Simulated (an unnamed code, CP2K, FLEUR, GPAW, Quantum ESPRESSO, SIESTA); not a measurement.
## Code comparison for Sr₂CuS₂Cl₂ (I4/mmm, 7 atoms in the cell)

Self-consistent single point, at a second geometry (lattice scaled by 0.98). First geometry:

```yaml
crystal:
  lattice:
    - [-2.27718, 2.27718, 7.94242]
    - [2.27718, -2.27718, 7.94242]
    - [2.27718, 2.27718, -7.94242]
  atoms:
    - { symbol: Sr, position: [0.37490, 0.37490, 0.00000] }
    - { symbol: Sr, position: [0.62510, 0.62510, 0.00000] }
    - { symbol: Cu, position: [0.00000, 0.00000, 0.00000] }
    - { symbol: S, position: [0.50000, 0.00000, 0.50000] }
    - { symbol: S, position: [0.00000, 0.50000, 0.50000] }
    - { symbol: Cl, position: [0.18999, 0.18999, 0.00000] }
    - { symbol: Cl, position: [0.81001, 0.81001, 0.00000] }
```

Shared settings, as the unnamed code writes them: kpoints.mp_grid.grid = 5 5 5; scf.occupations.method = fermi_dirac; scf.occupations.width = 0.1 eV. Potentials and cutoffs stand in the table.

```csv
code,model,ΔF from the first geometry (meV/atom),pressure (GPa),largest force (eV/Å),cutoff
unnamed code,"LDA (PW92), PAW files made with PBE",-16.0,-0.18,0.120,default
CP2K,"LDA (Pade form), GPW, DZVP-MOLOPT-SR-GTH basis, GTH-PADE potentials (GTH_POTENTIALS)",-9.8,0.66,0.166,grid 600 Ry
Quantum ESPRESSO,"LDA (PZ), GBRV 1.5 ultrasoft (LDA) pseudopotentials",-15.5,-0.22,0.120,50 Ry
FLEUR,"LDA (Perdew-Zunger), all-electron FLAPW (FLEUR), scalar-relativistic valence",-14.9,–,0.123,Kmax 4.1 1/bohr
GPAW,"LDA (Perdew-Wang 92), GPAW PAW datasets LDA (gpaw-data 1.0.1)",-12.8,0.19,0.130,850 eV
SIESTA,"LDA PW92, numerical atomic orbitals TZP, PseudoDojo LDA standard norm-conserving potentials (rewritten from UPF to PSML)",-13.1,0.42,0.250,grid 400 Ry
```

Size of the force on each atom (eV/Å): Sizes of forces hide their directions.

```tsv
code	Sr1	Sr2	Cu3	S4	S5	Cl6	Cl7
unnamed code	0.088	0.088	0.000	0.000	0.000	0.120	0.120
CP2K	0.166	0.166	0.000	0.000	0.000	0.166	0.166
Quantum ESPRESSO	0.081	0.081	0.000	0.000	0.000	0.120	0.120
FLEUR	0.086	0.086	0.000	0.000	0.000	0.123	0.123
GPAW	0.113	0.113	0.000	0.000	0.000	0.130	0.130
SIESTA	0.069	0.069	0.000	0.000	0.000	0.250	0.250
```

A dash marks a value that a program does not give, or that is left out as unsure.

On the unnamed code's run: spin polarisation is off; with an odd number of electrons in the cell that forces a metal, and a magnetic state may lie lower.

The spread over the programs that give each value: ΔF from the first geometry within 6.2 meV/atom; pressure within 0.88 GPa; largest force within 0.130 eV/Å.

CP2K and SIESTA use small atom-centred bases, whose incompleteness enters pressures, forces and empty levels differently from a plane-wave cutoff. FLEUR treats all electrons, but the usual bases taken here (sphere radii, linearisation, local orbitals, empty states) were not tested for convergence, so the values are no reference for the others. The unnamed code's pressure is given at a fixed set of plane waves, as the other plane-wave codes print theirs. The same LDA comes in different parametrisations, which differ slightly. SIESTA's largest force (0.250 eV/Å) is about twice that of the plane-wave programs.

The starting cell comes from a database of computed structures (which also holds hypothetical and non-ambient phases and stackings), without a prior relaxation at this level. Its lattice was rescaled by a random factor within 2.5 % of one. For this run, on top of that: lattice scaled by 0.98.

Keys are those of the unnamed code.
